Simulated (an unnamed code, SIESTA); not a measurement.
An unnamed-code input for a self-consistent single point of BN (F-43m, 2 atoms in the cell) (DFT, PBE, plane waves, PAW files):

Unnamed-code input:
```yaml
crystal:
  lattice:
    - [0.00000000, 1.75666300, 1.75666300]
    - [1.75666300, 0.00000000, 1.75666300]
    - [1.75666300, 1.75666300, 0.00000000]
  atoms:
    - { symbol: B, position: [0.00000000, 0.00000000, 0.00000000] }
    - { symbol: N, position: [0.75000000, 0.75000000, 0.75000000] }
basis:
  ecutwfc: 420.0
kpoints:
  mp_grid: { grid: [13, 13, 13] }
hamiltonian:
  xc: pbe
  pseudopotentials: { paw: { folder: ./paw }, kind: paw }
scf:
  occupations: { method: fixed }
output:
  forces: true
  eigenvalues: true
  stress: true
```

Q: Write the same calculation as an input for SIESTA.

A: This is the input that was run; spellings and numerical settings could be chosen otherwise.

```
# files in the folder: B.psml N.psml (PseudoDojo PBE standard)
SystemName  BN
SystemLabel siesta

NumberOfAtoms                2
NumberOfSpecies              2
%block ChemicalSpeciesLabel
  1 5 B
  2 7 N
%endblock ChemicalSpeciesLabel
LatticeConstant              1.0 Ang
%block LatticeVectors
     0.000000000    1.756663000    1.756663000
     1.756663000    0.000000000    1.756663000
     1.756663000    1.756663000    0.000000000
%endblock LatticeVectors
AtomicCoordinatesFormat      Fractional
%block AtomicCoordinatesAndAtomicSpecies
     0.000000000    0.000000000    0.000000000  1
     0.750000000    0.750000000    0.750000000  2
%endblock AtomicCoordinatesAndAtomicSpecies

XC.functional                GGA
XC.authors                   PBE
PAO.BasisSize                DZP
PAO.EnergyShift              0.005 Ry
MeshCutoff                   400 Ry
%block kgrid.MonkhorstPack
   13   0   0  0.0
    0  13   0  0.0
    0   0  13  0.0
%endblock kgrid.MonkhorstPack
OccupationFunction           FD
ElectronicTemperature        10 K

MaxSCFIterations             150
SCF.Mixer.Method             Pulay
SCF.Mixer.Weight             0.1
SCF.Mixer.History            8
SCF.DM.Tolerance             1.0E-04
Diag.ParallelOverK           true
WriteForces                  true
```

Basis, cutoffs, solver keys and any potentials are the target program's own. This input uses DFT, GGA PBE, numerical atomic orbitals DZP, PseudoDojo PBE standard norm-conserving potentials (rewritten from UPF to PSML). Both were run: pressure 40.35 GPa in the unnamed code and 44.26 in SIESTA; gap on the mesh 4.635 eV in the unnamed code and 4.746 in SIESTA. The unnamed code's pressure is the one without its finite-basis correction.

On the unnamed code: the starting cell comes from a database of computed structures (which also holds hypothetical and non-ambient phases and stackings), without a prior relaxation at this level. Its lattice was rescaled by a random factor within 2.5 % of one. For this run, on top of that: lattice scaled by 0.98. With a pressure of about 41 GPa the cell is away from its equilibrium volume at this level.

On SIESTA: the starting cell comes from a database of computed structures (which also holds hypothetical and non-ambient phases and stackings), without a prior relaxation at this level. Its lattice was rescaled by a random factor within 2.5 % of one. For this run, on top of that: lattice scaled by 0.98. Values carry the incompleteness of an atom-centred basis. With a pressure of about 44 GPa the cell is away from its equilibrium volume at this level.
